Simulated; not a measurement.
**Convergence test for SiC (F-43m, 2 atoms in the cell)**

```xyz
2
Lattice="0.0000 2.1274 2.1274 2.1274 0.0000 2.1274 2.1274 2.1274 0.0000" Properties=species:S:1:pos:R:3 pbc="T T T"
Si     1.0637     1.0637     1.0637
C      0.0000     0.0000     0.0000
```

Level of theory: HSE06, PAW files made with PBE (plane waves).

The starting cell comes from a database of computed structures (which also holds hypothetical and non-ambient phases and stackings), without a prior relaxation at this level. Its lattice was rescaled by a random factor within 2.5 % of one. In the base run, with a pressure of about 17 GPa the cell is away from its equilibrium volume at this level. The program's pressure includes its estimate of the finite-basis (Pulay) stress.

Held fixed: basis.ecutwfc = 420 eV; hamiltonian.xc = hse06; hamiltonian.pseudopotentials = {kind: paw} (the program's default PAW files); scf.occupations.method = fixed.

ΔF is the free energy per atom less that of the last row (15 15 15).

```tsv
kpoints.mp_grid.grid	ΔF (meV/atom)	pressure (GPa)	gap on the mesh (eV)	k-points
7 7 7	1.47	17.41	2.460	20
9 9 9	0.16	17.40	2.350	35
11 11 11	0.02	17.39	2.294	56
15 15 15	0.00	17.39	2.242	120
```

Pressure within 0.1 GPa of the last row: from kpoints.mp_grid.grid = 7 7 7 on, the coarsest one. The value it settles on is 17.39 GPa at this level of theory and with the other settings as held.

Energy within 0.5 meV/atom of the last row: from kpoints.mp_grid.grid = 9 9 9 on; the one before it is off by 1.5 meV/atom.

The gap is read on the k-point mesh of the run and can differ from the gap over the whole zone at this level.

Keys are those of the program.
